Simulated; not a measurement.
Worked calculations on one periodic cell of amorphous Zr₂₀O₄₃Al₂: Zr20O43Al2, 65 atoms, volume 799.7 Å³, made by a melt-quench on the CHGNet potential and relaxed with DFT. O atoms were pushed apart under 1.9 Å during the dynamics, to hinder bonds among them. It is a model cell: composition and starting density were chosen by hand, and all elements were melted together. Cycles of charging were run to anneal it. Computed with PBE, scalar-relativistic without spin-orbit coupling (plane waves to 420 eV, PAW). Sampling: a 2×2×2 Γ-centred mesh; Fermi-Dirac width 0.02 eV; no spin polarisation. Its volume was relaxed, its shape was held as a cube, and it stands at a mean pressure of 0.0 GPa with stress components up to 1.1 GPa; the relaxation ran on the zone centre alone. Its density went from a set 5.15 to 5.33 g/cm³. The cell is small and was quenched far faster than a real film, so it is one sample of the glass.

Task: Count formal charges (Zr +4, O -2, Al +3). What does the count lead one to expect at the Fermi level, and what does the calculation give?

Result: 20 × (+4) + 43 × (-2) + 2 × (+3) = 0. The charges balance, so the anion-derived valence states can be full and a gap can open. On this mesh the highest filled and lowest empty level lie 3.29 eV apart, the PBE gap of this cell, with a localised state at one edge or both.

Four energies for an added electron at PBE on the zone centre alone (charged cells in a uniform background, spin-polarised): neutral at the neutral geometry -109253.341 eV; charged at the neutral geometry -109240.342 eV; charged and relaxed -109240.526 eV; neutral at the charged geometry -109253.069 eV.

Task: Find the two relaxation energies and their sum, the reorganisation energy.

Result: On charging: -109240.342 − (-109240.526) = 0.184 eV. On discharging: -109253.069 − (-109253.341) = 0.272 eV. The sum is 0.456 eV. The carrier's level spreads over 10 of the 65 atoms' worth, so it counts as partly localised, most on one Zr atom with neighbours O 2.09 Å, O 2.11 Å, O 2.14 Å, O 2.17 Å, O 2.35 Å, O 2.41 Å, O 2.42 Å (neutral geometry). The values are uncorrected: the image energy of a point charge in this cell, 2.84 × 14.40 / (2 × 9.3) = 2.2 eV before screening, is screened by electrons alone at the fixed geometry and by ions too after relaxing, and the carrier can be spread before it relaxes, so each term can be off by up to that value times 1/ε∞, some tenths of an eV. PBE's self-interaction favours spread-out carriers, so a hybrid can localise more.

Four energies for a hole at PBE on the zone centre alone (charged cells in a uniform background, spin-polarised): neutral at the neutral geometry -109253.341 eV; charged at the neutral geometry -109262.734 eV; charged and relaxed -109262.937 eV; neutral at the charged geometry -109252.622 eV.

Task: Find the two relaxation energies and their sum, the reorganisation energy.

Result: On charging: -109262.734 − (-109262.937) = 0.203 eV. On discharging: -109252.622 − (-109253.341) = 0.719 eV. The sum is 0.922 eV. The carrier's level spreads over 4 of the 65 atoms' worth, so it counts as localised, most on one O atom with neighbours Al 1.85 Å, Zr 2.05 Å, Zr 2.19 Å (neutral geometry). The values are uncorrected: the image energy of a point charge in this cell, 2.84 × 14.40 / (2 × 9.3) = 2.2 eV before screening, is screened by electrons alone at the fixed geometry and by ions too after relaxing, and the carrier can be spread before it relaxes, so each term can be off by up to that value times 1/ε∞, some tenths of an eV. PBE's self-interaction favours spread-out carriers, so a hybrid can localise more.
